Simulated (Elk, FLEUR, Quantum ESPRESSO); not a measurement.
TbZn (Pm-3m, 2 atoms in the cell) computed with different codes at matched settings

Self-consistent single point.

```
TbZn
1.0
    3.55188     0.00000     0.00000
    0.00000     3.55188     0.00000
    0.00000     0.00000     3.55188
Tb Zn
1 1
Cartesian
  0.00000   0.00000   0.00000
  1.77594   1.77594   1.77594
```
Moments meant for the start (each program seeds them in its own way; μB, in the order of the atoms Tb Zn): 6.0 0.0.

All programs got the same cell, k-point mesh and kind of occupations, and a spin-polarised start with the moment on Tb (FLEUR began from 5.0 μB there; in Elk's words: spinpol = true; swidth = 0.00367493 Ha); potentials, basis and cutoffs are each program's usual ones.

```csv
code,model,size of the net moment (μB/atom),cutoff
Elk,"LDA (PW92), all-electron FP-LAPW, Elk's shipped species files, APW+lo basis with extra local orbitals",2.99,rgkmax 7.5
Quantum ESPRESSO,"LDA (PZ), SSSP 1.1.2 efficiency (PBE) pseudopotentials",3.02,50 Ry
FLEUR,"LDA (Perdew-Zunger), all-electron FLAPW (FLEUR), scalar-relativistic valence",2.99,Kmax 4.5 1/bohr
```

The spread over the programs that give each value: size of the net moment within 0.03 μB/atom.

The starting cell comes from a database of computed structures (which also holds hypothetical and non-ambient phases and stackings), without a prior relaxation at this level. Its lattice was rescaled by a random factor within 2.5 % of one. On Elk's run: Spin-orbit coupling is off. With one magnetic atom in the cell only a parallel order is possible. With U or open f shells several self-consistent states can exist. The f electrons are in the valence without U or exact exchange, which can misplace them near the Fermi level. Spin-orbit terms, which matter for f shells, are left out. Values depend on the basis (sphere radii, cutoffs, local orbitals), which need not be converged.

Q: Why do the programs differ, and what cannot be compared?

A: Differences of this kind can come from the potentials, where these differ, and from what each basis and cutoff leave unconverged. The zero of total energies and Fermi levels follows the potentials and each program's conventions, so they are not compared here. Elk and FLEUR treat all electrons, but the usual bases taken here (sphere radii, linearisation, local orbitals, empty states) were not tested for convergence, so the values are no reference for the others. The same LDA comes in different parametrisations, which differ slightly. Site moments depend on each program's spheres or projections; the total moment of the cell does not.

Left out of this page: unnamed code (with a known weakness of the program); GPAW (failed or unconverged).
